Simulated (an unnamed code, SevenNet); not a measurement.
For HgGa2Te4 (I-4, No. 82, 7 atoms in the cell; start mp-16337), the machine-learned potential SevenNet-l3i5 (trained on PBE and PBE+U data) gives:

| Quantity | Result |
|---|---|
| lattice parameter a | 6.271 Å |
| c axis length | 12.005 Å |

What does PBEsol (PAW; the unnamed code) give for the same quantities?


- lattice constant a: 6.093 Å (falls by 2.8 %)
- lattice parameter c: 11.803 Å (falls by 1.7 %)

Changes are worked out from the printed values.

Unless a cell is named, each level is at its own relaxed cell (SevenNet-l3i5 33.72, PBEsol 31.30 Å³/atom).

Levels without +SOC leave out spin–orbit coupling, which shifts energies and cells of such heavy elements.

Caveats: the relaxation could not lower the start's symmetry, so the cell can be a saddle point above a distorted one (SevenNet-l3i5, PBEsol). The unnamed code's density-functional and Hartree–Fock values are scalar-relativistic unless marked +SOC, with PAW data made under PBE.

A start named mp-… is a Materials Project structure, which need not be a measured phase.
